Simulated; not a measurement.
Partial pair distribution functions of a relaxed model of amorphous Ta24B8O16, broadened by 0.06 Å; density 12.55 g/cm³. Computed with PBE, scalar-relativistic without spin-orbit coupling (plane waves to 420 eV, PAW). The usual formal charges leave 112 electrons over, and the model is metallic, with bands that overlap at the Fermi energy.

The cell was made by melting and quenching with the CHGNet potential and then relaxed with DFT. O atoms were pushed apart under 1.9 Å during the dynamics, to hinder bonds among them. The hot cell started wider than the set density and was brought back towards it in steps. It is the lowest in DFT energy of 2 quenches. It is a model cell: composition and starting density were chosen by hand, and all elements were melted together. No dispersion term was used. Its density started from a set value of 13.76 and ended at 12.55 g/cm³. The quench (nominally 300 K/ps over its main leg) was far faster than any real one, so the model tends to hold more defects than a real film. A cell of this size samples the disorder only roughly. Volume and shape were free in the relaxation. On a 2×2×2 Γ-centred mesh force components of up to 0.39 eV/Å stay, since the relaxation ran on one k-point at (1/4, 1/4, 1/4).

```csv
r (Å),g Ta-Ta,g Ta-O,g B-B,g O-O
1.55,0.00,0.00,0.01,0.00
1.65,0.00,0.00,0.80,0.00
1.75,0.00,0.03,6.10,0.00
1.85,0.00,0.52,9.37,0.00
1.95,0.00,1.45,4.76,0.00
2.05,0.00,3.98,1.39,0.00
2.15,0.00,6.10,0.05,0.00
2.25,0.00,3.49,0.00,0.02
2.35,0.00,0.93,0.00,0.59
2.45,0.00,0.22,0.00,2.35
2.55,0.04,0.27,0.00,2.46
2.65,0.37,0.22,0.00,3.57
2.75,1.51,0.14,0.00,4.63
2.85,3.15,0.02,0.09,3.11
2.95,3.25,0.09,1.43,2.21
3.05,3.00,0.40,2.56,1.16
3.15,2.02,0.26,3.27,1.18
3.25,1.59,0.18,3.35,0.97
3.35,1.43,0.43,2.10,0.53
3.45,1.06,0.76,2.34,0.74
3.55,0.79,0.92,1.32,1.07
3.65,0.65,0.97,0.81,0.76
3.75,1.01,1.35,0.60,0.77
3.85,0.78,1.35,0.77,1.16
3.95,0.56,1.03,1.71,1.27
4.05,0.33,1.26,0.95,1.58
```
